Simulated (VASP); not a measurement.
Mg2Si: stress against strain

Mg2Si (antifluorite, Fm-3m, 21.052 Å³/atom and stress up to 0.08 GPa in the relaxed cell, cube axes along x, y and z) under an equal strain ε along x and y, with z held. PBEsol in VASP (plane waves, PAW), 480 eV, 8×8×8 Γ-centred mesh, Gaussian smearing 0.05 eV; ions are relaxed, or left where forces stay under 0.02 eV/Å, within the symmetry of each cell. Stress is positive for a compressed cell.

Here s stands for strain and y for stress xx.

| strain (%) | stress xx (GPa) |
|---|---|
| -1.50 | 2.40 |
| -1.00 | 1.59 |
| -0.50 | 0.82 |
| 0.00 | 0.08 |
| 0.50 | -0.63 |
| 1.00 | -1.31 |
| 1.50 | -1.96 |
| 3.00 | ? |

Fit y of the 7 rows that show it with a straight line. Means: s 0, y 0.141. About the means, the sum of products is -10.165 and the sum of squares of s is 7.0000; the slope is their ratio. Least squares gives y = 0.141 - 1.4521·s. Residuals (row less fit): 0.081, -0.003, -0.047, -0.061, -0.045, 0.001, 0.077; standard error 0.064 (degrees of freedom: 5). The slope gives the elastic constants C11 + C12 = 145 ± 2 GPa (± standard error of the fit, which holds the terms cut off).

Problem. What does the fit predict for y at s = 3.00, and how far is the calculated value from it?

Solution. y = 0.141 - 1.4521 × 3.0 = -4.215 GPa. The calculation gives -3.74 GPa, 0.475 GPa above the prediction (7.7 % of the range of y in the table). The row lies outside the fitted rows, so this is an extrapolation. From the scatter of the fitted rows alone, a prediction at this place has a standard error of 0.100 GPa, so the miss is 4.7 times that.

A polynomial of degree 2 through the 12 other runs of the series gives -3.73 there, so most of the miss is curvature that the fit leaves out. This level leaves no gap over 0.05 eV at strain -1.50, 3.00 %. Rows are the converged runs of the series near zero and its far end, less any whose ions stayed unrelaxed beside relaxed ones; series whose fitted rows scatter by over a few per cent of the range, as at a crossing or softening among them, aren't shown in this form. Most that stay on the fit to the last digits aren't either.
